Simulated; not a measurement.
H on the 1x1 (100) surface of rock-salt MgO (cut with top plane Mg + O), one in a 1x1 cell, energies for each (9.0 Å²). Energies are against ½ H2(g), without zero-point or thermal terms; each row is named by its start. No converged result for: 1 more start.

Host crystal: rock-salt MgO, with a band gap (PBE, scalar-relativistic without spin-orbit coupling).

Level of theory: PBE (plane waves to 420 eV, PAW).

Slab: 9 atoms, 6.4 Å thick at the start under the adsorbate (thin: gaps and levels are the slab's own); k 6x6x1, smearing 0.01 eV, dipole-corrected; 4 atoms held, the rest relaxed; each run with such symmetry as its start has; spin-polarised, no spin-orbit, no U, no dispersion correction.

A negative adsorption energy means that the adsorbate is more stable on the surface than in its reference. Heights count from the host atoms within 0.3 Å of the top one. Bonding distances go by the elements' radii alone and don't prove a chemical bond: H on top of Mg lies close in energy to a free H atom. No start on top of O is among the rows, so the most stable site may be missing.

```tsv
starting site	E_ads (eV)	height (Å)	nearest host atom (Å)	within bonding distance of	change of the vacuum step (eV)	lateral drift (Å)	moment (μB)
top Mg	2.24	2.24	Mg 2.24	Mg	0.41	0.0	1.0
hollow Mg-Mg-O-O (the adsorbate is not bonded to the surface)	2.22	1.88	Mg 2.40	none within bonding distance	1.21	0.0	1.0
bridge Mg-O (span 2.1 Å)	…	1.75	O 2.00	Mg	1.64	0.2	1.0
```

Q: Some entries are withheld; supply them.

A: 
- bridge Mg-O (span 2.1 Å), E_ads (eV): 2.18
